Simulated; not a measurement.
CdTe (F-43m), PBEsol with spin-orbit coupling, rigid bands run with an electronic-structure code: Condition of this run: hydrostatic pressure 5 GPa (the target of the relaxation), with the zincblende structure kept, though real CdTe turns to denser phases below this pressure. Band gap 0.66 eV, N_c = 4.45e17 cm⁻³ and N_v = 1.47e19 cm⁻³ at 300 K, conductivity masses of 0.0729 mₑ (electrons) and 0.451 mₑ (holes). Take k_BT = 0.02585 eV.

Find the intrinsic carrier density and the intrinsic Fermi level.

n_i = √(N_c N_v) exp(−E_g/2k_BT) = 2.56e18 × exp(−0.66/(2 × 0.02585)) = 7.3e12 cm⁻³. The level lies (k_BT/2) ln(N_v/N_c) = 45 meV from mid-gap (positive towards the conduction band). Each 0.1 eV added to the gap lowers n_i by a factor of 6.9.

What thermal injection velocity √(2k_BT/πm) limits a ballistic channel?

1.99e7 cm/s for electrons and 8.01e6 cm/s for holes, a ratio of √(m_h/m_e) = 2.49, for dilute carriers.

Rigid, parabolic bands with the computed gap, which PBEsol makes much too small, so this n_i is orders of magnitude too high; masses take one relaxation time for all states.
